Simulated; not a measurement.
The reference is InP in the CsCl type structure (space group Pm-3m, No. 221; a = 3.449 Å; a hypothetical phase, not in the database extracts checked; relaxed with 0.1 eV smearing). Axes: x, y, z lie along the cube axes.

(Cell as relaxed with PBE.)

Levels (PAW): PBE (420 eV, scalar-relativistic without spin-orbit coupling); PBEsol (420 eV, no spin-orbit coupling).

Each level relaxes its own structure.

| base | PBE | PBEsol |
|---|---|---|
| volume per atom | 20.52 Å³ | 19.44 Å³ |
| lattice parameter a | 3.449 Å | 3.388 Å |
| band gap | zero | zero |

Now apply this change: uniaxial stress, 2 GPa compression along z; all other stress components relax to zero.

| quantity | PBE | PBEsol |
|---|---|---|
| energy relative to the base (free energy F) | +1.5 meV/atom | +2.3 meV/atom |
| shortest interatomic distance | 3.009 Å | 2.957 Å |
| strain response (xx, yy, zz) | (+6.56, +6.56, −12.07) % | (+6.50, +6.50, −11.80) % |

PBE's energy relative to the base lies 0.8 meV/atom below PBEsol's; PBE's shortest interatomic distance lies 0.0525 Å above PBEsol's (1.8 %). Neither level is exact; PBEsol is the comparison here, not a measurement.

The loaded cell is tetragonal (P4/mmm), and its strain is far outside the linear elastic range: the energy rises by much less than half of stress times strain times volume, the linear elastic value. The small energy rises also hang on the 0.1 eV Fermi-Dirac smearing: extrapolated to zero smearing, both are clearly smaller, PBE's by more than half. No elastic modulus can be read from these strains. The cubic cell is very soft, or even unstable, against this tetragonal distortion; its stability was not tested, nor was that of the loaded cell beyond the relaxation. All final runs are without spin polarisation.
